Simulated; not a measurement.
A relaxation of the atoms of GaAs (R3m, 2 atoms in the cell) with the program.

Computed with PBEsol, PAW files made with PBE (plane waves).

The change in words: one atom moved by 0.15 angstrom; relax: default → atoms; relax.f_tol: default → 0.03 eV/Å. Reference geometry:
```
GaAs
1.0
    0.00000     2.83913     2.83913
    2.83913     0.00000     2.83913
    2.83913     2.83913     0.00000
Ga As
1 1
Direct
  0.00000   0.00000   0.00000
  0.25000   0.25000   0.25000
```

Reference input (self-consistent single point, DFT, PBEsol, plane waves, PAW files made with PBE): basis.ecutwfc = 30.9 Ry; kpoints.mp_grid.grid = 8 8 8; hamiltonian.xc = pbesol; hamiltonian.pseudopotentials = {kind: paw} (the program's default PAW files); scf.occupations.method = fermi_dirac; scf.occupations.width = 0.0015 Ry. This run's input differs from it in these lines:

```diff
@@ -6,3 +6,3 @@
   atoms:
-    - { symbol: Ga, position_ang: [0.00000000, 0.00000000, 0.00000000] }
+    - { symbol: Ga, position_ang: [0.08660467, 0.08660467, 0.08660467] }
     - { symbol: As, position_ang: [1.41956250, 1.41956250, 1.41956250] }
@@ -17,2 +17,4 @@
   occupations: { method: fermi_dirac, width: 0.0015 Ry }
+relax:
+  f_tol: 0.03
 output:
```

The program printed (abridged):

```
   [... SCF lines of the steps left out ...]
relax step   1: F+E_penalty+E_count = -8556.74661417 eV  Δ(F+E_penalty+E_count) = +0.000e0 eV  max|allowed force component| = 9.794e-1 eV/Å  Δτ_max = 0.0000 Å  (6 SCF iters, dr2 threshold 2.25e-5 eV, accepted)
relax step   2: F+E_penalty+E_count = -8556.85341816 eV  Δ(F+E_penalty+E_count) = -1.068e-1 eV  max|allowed force component| = 2.716e-1 eV/Å  Δτ_max = 0.0506 Å  (5 SCF iters, dr2 threshold 6.00e-5 eV, accepted)
relax step   3: F+E_penalty+E_count = -8556.86460634 eV  Δ(F+E_penalty+E_count) = -1.119e-2 eV  max|allowed force component| = 4.258e-3 eV/Å  Δτ_max = 0.0239 Å  (4 SCF iters, dr2 threshold 4.61e-6 eV, accepted)
relax step   4: F+E_penalty+E_count = -8556.86460876 eV  Δ(F+E_penalty+E_count) = -2.427e-6 eV  max|allowed force component| = 4.466e-3 eV/Å  Δτ_max = 0.0000 Å  (3 SCF iters, accepted)
the relaxation is at rest under the 6 symmetry operations that the run kept from its start: a minimum is not shown …
Stability not checked: this state was not tested for a lower state beside it, because too few of the mixer's solves of this state at the end of the SCF gave a …
Free energy (F): -8556.864609 eV
Internal energy: -8556.864608 eV  (E = F + TS)
E sigma→0 (E₀):  -8556.864609 eV
Entropy (-TS):   -0.000001 eV (-0.000 meV/atom)
Fermi energy:    7.806737 eV
--- Forces (eV/Å), atoms counted from 1 ---
  atom   1  Ga    -0.00442082    -0.00442082    -0.00442082
   [... lines left out ...]
--- Relaxed structure (4 steps of the walk, 4 accepted, 0 SCFs on fresh bases) ---
  F+E_penalty+E_count = -8556.86460876 eV   max|allowed force component| = 4.466e-3 eV/Å
  atoms:
    - { symbol: Ga, position: [0.007670954757512644, 0.007670954757512636, 0.00767095475751264] }
    - { symbol: As, position: [0.25758104541859794, 0.25758104541859794, 0.25758104541859794] }
```

The run converged. 

Summary of the result:
```
Item                                                     Value
-----------------------------------------------  -------------
Free energy E − TS (on the zero of these files)  -8556.8646 eV
Gap on the k-point mesh                                0.35 eV
Pressure                                             -0.69 GPa
Largest force (vector length)                       0.008 eV/Å
Relaxation steps                                             4
```

The starting cell has typed, rounded lattice constants, without a prior relaxation at this level. Its lattice was rescaled by up to half a per cent. For this run, on top of that: one atom moved by 0.15 angstrom. The relaxation keeps the symmetry of its start, so its end need not be a minimum. The program's pressure includes its estimate of the finite-basis (Pulay) stress.

Keys are those of the program.
